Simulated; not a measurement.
# Fault energy along a straight shift: fcc Cu, (110) plane

A periodic column of 10 atoms of fcc Cu, 12.8 Å high, is shifted on one (110) plane along ½⟨110⟩ by a part s of the full lattice translation (2.57 Å), which needn't be a system on which this crystal slips. Atoms relax along the normal alone. The height of the cell is held, which stores elastic energy in the column and can raise γ by a tenth or more near the midpoint. γ counts from the perfect crystal, is rounded to 10 mJ/m² and is symmetric about s = 0.5. Two Fourier terms, γ = A·sin²(πs) + B·sin²(2πs), make γ/x = (A + 4B) - 4B·x a line in x = sin²(πs), since sin²(2πs) = 4x(1 - x). All values below come from PBE (plane waves to 420 eV, PAW). All rows share a 16×12×4 k mesh and Fermi-Dirac smearing of 0.1 eV (energies taken to zero smearing), without spin polarisation or spin-orbit coupling. Tilting the cell moves the k points along the normal.

```csv
s,x,γ/x (J/m²),γ (mJ/m²)
0.10,0.095,0.84,80
0.16,0.232,0.82,190
0.22,0.406,0.76,310
0.28,0.594,0.74,440
0.34,0.768,0.72,550
0.50,1.000,?,?
```

Fit γ/x of the 5 rows that show it with a straight line. With u = x - 0.42, the rows have u = -0.32500, -0.18800, -0.01400, 0.17400, 0.34800. Means: u -0.0010000, γ/x 0.776. About the means, the sum of products is -0.054600 and the sum of squares of u is 0.29254; the slope is their ratio. Least squares gives γ/x = 0.776 - 0.187·u. Residuals (row less fit): 0.003, 0.009, -0.019, -0.003, 0.009; standard error 0.013 (degrees of freedom: 3). The slope is -4B, so B = 0.05 J/m².

Task: Predict the withheld γ/x at x = 1.000 from the fit, and compare with the calculation.

Result: u = 0.58000, so γ/x = 0.776 - 0.187 × 0.58000 = 0.668 J/m². The calculation gives 0.69 J/m², 0.022 J/m² above the prediction (14.7 % of the range of γ/x in the table). The row lies outside the fitted rows, so this is an extrapolation.

A run at s = 0.41 isn't shown. The withheld row is the midpoint of the path, where γ/x = γ = A; a path off this straight line can cost less. Only series are tabulated that rise all the way to the midpoint and whose fitted rows scatter about the line by under 15 % of the table's range (standard error). Where residuals curve, a third Fourier term may be missing.

Each row is one calculation, so residuals can be the form's limits or numerical noise.
